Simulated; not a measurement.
The parent structure is BAs in the zinc blende structure (space group F-43m, No. 216; a = 4.809 Å).

All numbers come from Kohn–Sham DFT with the PBE functional, run with PAW and 420 eV plane waves, no spin-orbit coupling.

Base values:

| Property | Value |
|---|---|
| Gap character | indirect, Γ → a point along ⟨100⟩, about 1.1 Å⁻¹ from Γ |

Perturbation: 0.0834 electrons added to each cell, a density of 3.0×10^21 cm⁻³, with a uniform compensating background at fixed cell and a 300 K Fermi–Dirac width.

What does the calculation give for the Fermi level from band edge after the change?

The Fermi level relative to the doped band's edge (positive inside the band; to 0.05 eV) amounts to +0.50 eV.

What does the calculation give for the gap character after the change?

The gap character stays indirect, Γ → a point along ⟨100⟩, about 1.1 Å⁻¹ from Γ.

Charged cell with a jellium background: band edges are those of the host's band count, energies are not comparable with the neutral cell, and many-body gap narrowing is missing. No phonon test of stability was made.
